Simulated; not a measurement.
# Unnamed-code run on VIr3 (Pm-3m, 4 atoms in the cell): self-consistent single point

Method: LDA (PW92), default PAW files made with PBE (plane waves; the unnamed code).

Input:

Unnamed-code input:
```yaml
crystal:
  lattice:
    - [3.903726, 0.000000, 0.000000]
    - [0.000000, 3.903726, 0.000000]
    - [0.000000, 0.000000, 3.903726]
  atoms:
    - { symbol: V, position_ang: [0.000000, 0.000000, 0.000000], spin: 2.0 }
    - { symbol: Ir, position_ang: [0.000000, 1.951863, 1.951863] }
    - { symbol: Ir, position_ang: [1.951863, 0.000000, 1.951863] }
    - { symbol: Ir, position_ang: [1.951863, 1.951863, 0.000000] }
basis:
  ecutwfc: 30.9 Ry
kpoints:
  mp_grid: { grid: [9, 9, 9] }
hamiltonian:
  xc: lda
  pseudopotentials: { kind: paw }
magnetization:
  spin_polarized: true
scf:
  occupations: { method: cold, width: 0.02 Ry }
output:
  forces: true
  eigenvalues: true
  stress: true
```

The program printed (abridged):

```
WARN dft: RAYON_NUM_THREADS=1 ignored (pool sized by the plan → 1); use --threads N
Pseudopotentials: kind: paw
Pseudopotential: V, paw, valence charge 13
Pseudopotential: Ir, paw, valence charge 17
Crystal: 4 atoms, lattice volume = 59.489 Å³
Basis set: ecut = 420.4159175005146 eV, 1189 PW (Γ)
Bands: 40, of which v1, the nominal top of the filled ones, is band 32 counted from 1 (31 counted from 0)
Symmetry: 48 space group operations
Space group: Pm-3m (ITA 221), of the structure as read, at distance tolerance 3.9e-5 Å
Magnetic group: BNS 221.92 (UNI 1594), of the structure as read, at distance tolerance 3.9e-5 Å
k-points: 35 of 729
PAW frozen core: V, regenerated for the run's functional, and the local potential with it
PAW frozen core: Ir, regenerated for the run's functional, and the local potential with it
Initial density: superposition of atomic densities (chi_scale 0.1, normalization cell, long waves kept (reshape's long-wave potential 0.00 eV rms))
Starting moments: Σ|m| = 2 μB on 1 of 4 sites
Initial wavefunctions: pseudopotential atomic-orbital guess
Eigensolver: davidson
Functional: x = slater, c = lda
SCF iter   1: F=—  HF=-37853.634897 eV  |F-HF|=—  |Δ(HF+E_count)|=         —  Δρ=7.66e-2 (↑7.66e-2 ↓6.61e-2)  dr2=3.32e0  dr2_m=2.08e0  M=0.141 μB ∫|m|=0.335 μB  β_m=0.30  ethr=3.10e-3  ⟨swp⟩=4.1  Hψ=8091  notcnv=0
Mixer restart at iter 1: flushing history
all-band conjugate gradients solve this SCF's bands
preconditioner: auto → Kerker (q_TF=auto, 2.762 Å⁻¹)
spin=Collinear: Kerker preconditioning applied to the charge; magnetization (m = ρ↑ − ρ↓) channel mixes plain (no charge-response kernel on spin).
SCF iter   2: F=—  HF=-37852.677090 eV  |F-HF|=—  |Δ(HF+E_count)|=   9.58e-1  Δρ=5.05e-2 (↑5.05e-2 ↓4.77e-2)  dr2=1.61e0  dr2_m=9.98e-1  M=0.141 μB ∫|m|=0.352 μB  β_m=0.62  ethr=3.10e-3  ⟨swp⟩=2.0  Hψ=3723  notcnv=0  defer=42
   [... lines left out ...]
SCF iter  13: F=—  HF=-37852.012788 eV  |F-HF|=—  |Δ(HF+E_count)|=   9.84e-8  S|Δr|=    0.00e0  Δρ=2.09e-5 (↑2.09e-5 ↓6.61e-6)  dr2=6.92e-7  dr2_m=2.86e-8  M=0.000 μB ∫|m|=0.001 μB  β_m=0.90  ethr=1.56e-10  ⟨swp⟩=6.2  Hψ=8845  notcnv=0
SCF iter  14: F=—  HF=-37852.012788 eV  |F-HF|=—  |Δ(HF+E_count)|=   1.30e-8  S|Δr|=    0.00e0  Δρ=4.33e-6 (↑1.30e-6 ↓4.33e-6)  dr2=3.16e-8  dr2_m=1.48e-9  M=0.000 μB ∫|m|=0.000 μB  β_m=0.95  ethr=1.56e-10  ⟨swp⟩=2.0  Hψ=8405  notcnv=0
SCF iter  15: F=—  HF=-37852.012788 eV  |F-HF|=—  |Δ(HF+E_count)|=  1.24e-10  S|Δr|=    0.00e0  Δρ=2.44e-6 (↑1.55e-6 ↓2.44e-6)  dr2=1.61e-8  dr2_m=1.15e-10  M=0.000 μB ∫|m|=0.000 μB  β_m=0.90  ethr=4.95e-11  ⟨swp⟩=2.0  Hψ=5298  notcnv=0
SCF iter  16: F=-37852.012788 eV  HF=-37852.012788 eV  |F-HF|=2.69e-10  |Δ(HF+E_count)|=  8.80e-10  S|Δr|=    0.00e0  Δρ=3.85e-7 (↑3.85e-7 ↓2.60e-7)  dr2=3.27e-10  dr2_m=2.37e-12  M=0.000 μB ∫|m|=0.000 μB  ethr=2.52e-11  ⟨swp⟩=2.1  Hψ=5104  notcnv=0
SCF 1 converged in 16 iterations: F = -37852.012788 eV  dr2 = 3.27e-10
WARN: the starting moments were not kept: the SCF closed with an absolute magnetisation of 6.1e-6 μB, where they sum to 2 μB in size (1 site) …
Stability not checked (fill_not_monotonic)
SCF converged after 16 iterations
Magnetization: 0.0000 μB (32.0000 up, 32.0000 down)
Absolute magnetization: 0.0000 μB (∫|ρ↑−ρ↓|, with the PAW one-centre terms)
Spin contamination: 0.0000 ħ² per cell (⟨S²⟩ above its minimum at these occupations)
Per-site moments (μB) at R_I (Å): [(3.351412589261667e-6, 1.1386448396788726), (-8.064800616824256e-7, 1.1386448396788726), (-8.064800618883959e-7, 1.1386448396788726), (-8.064800615617377e-7, 1.1386448396788726)]
Free energy (F): -37852.012788 eV
Harris-Foulkes:  -37852.012788 eV  (|F-HF|=2.69e-10)
Internal energy: -37852.027203 eV  (E = F + TS)
E sigma→0 (E₀):  -37852.017593 eV
Entropy (-TS):   0.014415 eV (3.604 meV/atom)
Fermi energy:    21.411830 eV
--- Per-component energies (eV) ---
  E_band       = -537.699136
  E_kinetic    = 2194.420197
  E_local      = -4422.854116  (includes V_loc(G=0)·N_el)
  E_nonlocal   = 195.170325
  E_hartree    = 1732.554110
  E_xc         = -925.552493
  E_vxc        = -1060.553973  (∫ρ·V_xc dr)
  E_paw        = -27918.424214  (= ΣΔE_a)
  E_vpaw       = -908.990412  (= ΣTr[D̂ρ^β])
  E_aug_tail   = 0.000411  (compensation charges beyond the density's cutoff)
   [... lines left out ...]
--- Stress (GPa, compression-positive) ---
      -29.838613       0.000000       0.000000
        0.000000     -29.838613       0.000000
        0.000000       0.000000     -29.838613
  P = ⅓ Tr σ = -29.8386 GPa (-298.386 kbar)
  The stress holds the Pulay correction. Without it, at fixed plane waves, as pw.x and ABINIT print it: P = -29.8888 GPa
--- Band table (eV; the first three rows and the last of 70) ---
  k-point 0 ↑: bands = ["-71.0299", "-70.9783", "-70.9783", "-42.8696", "-28.0091", "-28.0091", "-28.0091", "-27.7263", "-27.7263", "-27.7263", "-27.5663", "-27.5663", "-27.5663", "-16.9947", "-16.9947", "-16.9947", "11.8108", "14.7293", "15.2688", [...]
  k-point 1 ↑: bands = ["-71.0285", "-70.9797", "-70.9783", "-42.8696", "-28.0015", "-28.0015", "-27.9964", "-27.7285", "-27.7285", "-27.7269", "-27.5804", "-27.5719", "-27.5719", "-16.9968", "-16.9952", "-16.9952", "11.9775", "14.8403", "15.3249", [...]
  k-point 2 ↑: bands = ["-71.0246", "-70.9836", "-70.9783", "-42.8696", "-27.9806", "-27.9806", "-27.9597", "-27.7356", "-27.7356", "-27.7285", "-27.6206", "-27.5861", "-27.5861", "-17.0022", "-16.9966", "-16.9966", "12.4596", "15.1397", "15.4652", [...]
  k-point 34 ↓: bands = ["-70.9964", "-70.9948", "-70.9948", "-42.8687", "-28.1488", "-27.9523", "-27.9514", "-27.9514", "-27.6016", "-27.6016", "-27.5787", "-27.5787", "-27.5787", "-17.0000", "-16.9990", "-16.9990", "14.7382", "14.8579", "14.8579", [...]
```

The run converged in 16 iterations.

The starting cell comes from a database of published, mostly measured structures (it also holds non-ambient and calculated ones), without a prior relaxation at this level. Its lattice was rescaled by a random factor within 2.5 % of one. Spin-orbit coupling is off. The starting moments vanished: the run ended non-magnetic, which need not be the lowest state. The program warned that a starting moment was not kept. With a pressure of about -30 GPa the cell is away from its equilibrium volume at this level. The unnamed code's pressure includes its estimate of the finite-basis (Pulay) stress.
